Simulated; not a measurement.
For a Li₂O₂ polymorph (P6₃/mmc, No. 194; start mp-558312) with all Li on one kind of site, unlike the known Li₂O₂ phase of the same space group, which has two kinds of Li site, LDA (PAW) gives:

- equilibrium lattice constant a = 3.218 Å
- lattice parameter c = 7.607 Å

Question: What does PBE-D4 (PAW) give for the same quantities?

Answer: 
- lattice constant a: 3.286 Å (rises by 2.1 %)
- lattice parameter c: 7.852 Å (rises by 3.2 %)

Changes are worked out from the printed values.

Unless a cell is named, each level is at its own relaxed cell (LDA 8.53, PBE-D4 9.18 Å³/atom).

Caveats: the relaxation could not lower the start's symmetry, so the cell can be a saddle point above a distorted one (LDA, PBE-D4). The program's density-functional and Hartree–Fock values are scalar-relativistic unless marked +SOC, with PAW data made under PBE.

A start named mp-… is a Materials Project structure, which can be a computed phase never made.

The program is a code for electronic structure.
